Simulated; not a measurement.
## PdCl₂ (Pnnm, No. 58, 6 atoms in the cell; start mp-569008)

The numbers are results of LDA (PAW), not measurements.

Settings: plane-wave cutoff 500 eV, 10×12×4 k mesh (along the axes of the cell as run), gaussian smearing 0.02 eV, scalar-relativistic PAW data made under PBE.

Cell (relaxed at this level):

PdCl$_{2}$ is taken in the orthorhombic space group Pnnm (No. 58), Pearson symbol oP6. Lattice parameters: a = 3.5463 Å, b = 10.5139 Å, c = 3.3464 Å, α = β = γ = 90.00°. Pd on 2b has 4 Cl at 2.277 Å (square planar). Cl on 4g sees 2 Pd at 2.277 Å (bent). (Neighbours: up to the widest gap in distance over summed covalent radii, below 1.35, at either atom; cation-cation and far metal-metal contacts left out.)

| Property | Result |
|---|---|
| band gap | 0.54 eV (on the SCF k mesh) |

Note: the relaxation could not lower the start's symmetry, so the cell can be a saddle point above a distorted one.

Spin–orbit coupling is not included.

Static lattice: no zero-point or thermal effects.

The result took roughly 5 core-minutes.

A start named mp-… is a Materials Project structure, which need not be a measured phase.
